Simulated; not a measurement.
# PbSe, response to strain

Base system: PbSe in the rock salt structure (space group Fm-3m, No. 225; a = 6.178 Å). Axes: x, y, z lie along the cube axes.

Strains are applied to the cell and any free atomic positions relax; under biaxial strain the out-of-plane vector relaxes too.

The values are results of r2SCAN (PAW, scalar-relativistic without spin-orbit coupling), not measurements.

Candidates:
(a) biaxial strain +1.50 %, plane normal [001], relaxed out of plane
(b) biaxial strain +2.00 %, plane normal [001], relaxed out of plane
(c) biaxial strain +3.00 %, plane normal [001], relaxed out of plane

Notes on the quantities. energy relative to the base: free energy F.

**Question.** Roughly how far does each strain raise the energy above that of the base, in meV/atom?

**Answer.** (a) biaxial strain +1.50 %, plane normal [001], relaxed out of plane (+5.4 meV/atom), (b) biaxial strain +2.00 %, plane normal [001], relaxed out of plane (+9.4 meV/atom), (c) biaxial strain +3.00 %, plane normal [001], relaxed out of plane (+20 meV/atom)

Whether these cells are dynamically stable was not tested.
